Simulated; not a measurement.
# What biaxial strain −0.97 %, plane normal [110], relaxed out of plane does to ScAl3

Start from ScAl₃ in the Cu3Au type structure (space group Pm-3m, No. 221; a = 4.1067 Å; relaxed with 0.1 eV smearing). Axes: x, y, z lie along the cube axes.

Modification: compressive biaxial strain of 0.97 % in the plane normal to [110], as in epitaxy on a mismatched substrate; the out-of-plane cell vector and the atoms relax.

Computed with PBE, no spin-orbit coupling. k-mesh 14×14×14 (Γ-centred); smearing 0.1 eV (Fermi–Dirac).

The volume per atom drops by 0.257 Å³, from 17.31 Å³ to 17.06 Å³ and the space group goes from Pm-3m (No. 221) to Cmmm (No. 65). The shortest interatomic distance decreases by 0.028 Å, from 2.904 Å to 2.876 Å and the energy grows by 2.1 meV/atom. The pressure (mean of the normal stresses, compression positive) goes from zero to 1.4 GPa and the band gap remains zero. The out-of-plane strain is +0.46 % and the ratio −ε⊥/ε∥ amounts to 0.47.

Cost of the whole job for the changed cell (relaxation, final SCF and bands): roughly 50 core-seconds.

Stability against distortions was not tested. The final runs are not spin-polarised.
